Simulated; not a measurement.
Start from SnO₂ in the rutile structure (space group P4_2/mnm, No. 136; a = 4.769 Å, c = 3.211 Å).

Perturbation: the cell is scaled by 0.9690 in all directions; the atoms relax in the strained cell.

Levels (PAW, earlier PAW set): PBEsol (420 eV, scalar-relativistic without spin-orbit coupling); r2SCAN (500 eV, no spin-orbit coupling).

The geometry is relaxed with PBEsol.

| Item | Result |
|---|---|
| PBEsol lowest conduction level above the VBM at special points | Γ 2.01 eV; X 5.18 eV; A 5.45 eV; M 5.67 eV |
| PBEsol pressure | 232.0 kbar |
| PBEsol gap character | direct at Γ |

With r2SCAN at the same geometry, the lowest conduction level above the VBM at special points goes from Γ 2.01 eV; X 5.18 eV; A 5.45 eV; M 5.67 eV to Γ 2.86 eV; X 6.04 eV; A 6.44 eV; M 6.56 eV; the pressure drops by 7.0 kbar, from 232.0 kbar to 225.0 kbar; the gap character remains direct at Γ.

Single points use the geometry relaxed with PBEsol. Their cutoffs differ, which shifts pressures a little. No phonon test of stability was made.
